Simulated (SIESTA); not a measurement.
Worked example: self-consistent single point of CaAl₂Zn₂ (I4mm, 5 atoms in the cell) in SIESTA.

Computed with LDA PW92, numerical atomic orbitals TZP, PseudoDojo LDA standard norm-conserving potentials (rewritten from UPF to PSML) run with SIESTA.

```xyz
5
Lattice="-2.0509 2.0509 5.7252 2.0509 -2.0509 5.7252 2.0509 2.0509 -5.7252" Properties=species:S:1:pos:R:3 pbc="T T T"
Ca     0.0000     0.0000     0.0500
Al     2.0509     0.0000     2.8626
Al     0.0000     2.0509     2.8626
Zn     0.0000     0.0000     4.4871
Zn     0.0000     0.0000     6.9633
```

Reference input (self-consistent single point, DFT, LDA PW92, numerical atomic orbitals TZP, PseudoDojo LDA standard norm-conserving potentials (rewritten from UPF to PSML)): XC.functional = LDA; XC.authors = PW92; potentials = PseudoDojo LDA standard; PAO.BasisSize = TZP; PAO.EnergyShift = 0.005 Ry; MeshCutoff = 300 Ry; kgrid.MonkhorstPack = 5 5 5; OccupationFunction = MP; OccupationMPOrder = 0; ElectronicTemperature = 0.1 eV; MaxSCFIterations = 150; SCF.Mixer.Method = Pulay. This run's input differs from it in these lines:

```diff
@@ -32,5 +32,5 @@
 %block kgrid.MonkhorstPack
-    5   0   0  0.0
-    0   5   0  0.0
-    0   0   5  0.0
+   10   0   0  0.0
+    0  10   0  0.0
+    0   0  10  0.0
 %endblock kgrid.MonkhorstPack
@@ -38,3 +38,3 @@
 OccupationMPOrder            0
-ElectronicTemperature        0.1 eV
+ElectronicTemperature        0.02 eV
```

Output (repeated stretches shortened):

```
        iscf     Eharris(eV)        E_KS(eV)     FreeEng(eV)     dDmax    Ef(eV) dHmax(eV)
   scf:    1   -12291.442758   -12469.212651   -12469.213469  6.374171 -2.589745 48.198769
   scf:    2   -12561.058720   -12547.431917   -12547.432415  3.300660 -3.773840  2.866166
   scf:    3   -12548.387462   -12548.026171   -12548.026812  0.235092 -3.801013  0.976728
   scf:    4   -12548.115096   -12548.083191   -12548.083864  0.053558 -3.810230  0.711800
   scf:    5   -12548.092915   -12548.090135   -12548.090791  0.041347 -3.828403  0.236268
   [... 2 lines left out ...]
   scf:    8   -12548.091043   -12548.091025   -12548.091693  0.002108 -3.839749  0.001487
   scf:    9   -12548.091023   -12548.091024   -12548.091694  0.000285 -3.839772  0.000445
   scf:   10   -12548.091025   -12548.091024   -12548.091694  0.000213 -3.839803  0.000094
   scf:   11   -12548.091025   -12548.091024   -12548.091694  0.000046 -3.839807  0.000041
SCF Convergence by DM+H criterion
max |DM_out - DM_in|         :     0.0000464381
max |H_out - H_in|      (eV) :     0.0000410249
SCF cycle converged after 11 iterations

Using DM_out to compute the final energy and forces

siesta: E_KS(eV) =           -12548.0910

siesta: E_KS - E_eggbox =    -12548.0910

siesta: Atomic forces (eV/Ang):
     1    0.000104    0.000104   -0.251819
     2    0.000395   -0.000427    0.079230
     3   -0.000427    0.000395    0.079230
     4   -0.000898   -0.000898    0.013506
     5    0.000862    0.000862    0.079879
   Tot    0.000036    0.000036    0.000027
   Max    0.251819
   Res    0.074178    sqrt( Sum f_i^2 / 3N )
   Max    0.251819    constrained

Stress tensor Voigt[x,y,z,yz,xz,xy] (kbar):       25.92       25.92       12.97        0.03        0.03       -0.01
   [... lines left out ...]
siesta: FreeEng =    -12548.091694
siesta: Cell volume =         96.323689 Ang**3
siesta:         -21.59951910        -27.47299464  kBar
   [... lines left out ...]

              0.016   0.008   0.016   0.011   0.056   0.114   0.139   0.114

              0.106

mulliken: Qtot =       56.000

Mulliken Atomic Populations:
Atom #   charge [q] valence [e]  Species
     1     0.749932    9.250068  Ca
     2    -0.672027    3.672027  Al
     3    -0.672027    3.672027  Al
     4     0.330190   19.669810  Zn
     5     0.263932   19.736068  Zn
 Total     0.000000
```

The run converged in 11 iterations. Against the reference run the free energy falls by 24.5 meV/atom, the pressure goes from -2.01 to -2.16 GPa and the largest force, on Ca, hardly changes (0.246 to 0.252 eV/Å). The forces on the Zn atoms do change: along z, that on the first falls from 0.129 to 0.014 eV/Å and that on the second goes from -0.049 to 0.080 eV/Å.

The starting cell comes from a database of computed structures (which also holds hypothetical and non-ambient phases and stackings), without a prior relaxation at this level. Its lattice was rescaled by up to half a per cent. One atom was moved a little off its site on purpose. Values carry the incompleteness of an atom-centred basis.

Cost on one core of a shared machine: roughly 4 min.
